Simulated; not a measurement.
The reference is TaC in the rock salt structure (space group Fm-3m, No. 225; a = 4.4628 Å; relaxed with 0.1 eV smearing). Axes: x, y, z lie along the cube axes.

Structures relaxed with r2SCAN (PAW, no spin-orbit coupling), earlier PAW set.

Base:

Simulated powder pattern, Mo Kα, λ = 0.71073 Å (kinematic, ideal powder, no thermal factors, no anomalous dispersion; the 14 strongest lines at most, above 2 %, up to 2θ = 40°):

```
2θ (°)  I/Imax (%)    hkl
------  ----------  -----
15.85          100  (111)
18.33           65  (200)
26.03           50  (220)
30.63           52  (311)
32.02           18  (222)
37.15          8.3  (400)
```

After one change:

Simulated powder pattern, Mo Kα, λ = 0.71073 Å (kinematic, ideal powder, no thermal factors, no anomalous dispersion; the 14 strongest lines at most, above 2 %, up to 2θ = 40°):

```
2θ (°)  I/Imax (%)
------  ----------
15.80          100
16.52           90
18.48           84
19.10           39
25.32           18
26.70           61
27.14           14
30.38           35
31.56           47
31.91           18
31.94           15
33.40           15
37.45           11
39.63          7.5
```

Problem. Which change produced these results?
(A) biaxial strain +4.61 %, plane normal [111], relaxed out of plane
(B) biaxial strain −4.02 %, plane normal [110], relaxed out of plane
(C) biaxial strain −0.66 %, plane normal [001], relaxed out of plane
(D) isotropic strain +1.74 %

Solution. B, biaxial strain −4.02 %, plane normal [110], relaxed out of plane. Its volume per atom is 10.52 Å³ against 11.11 Å³, and its space group is Immm (No. 71).

Stability against distortions was not tested. All final runs are without spin polarisation.
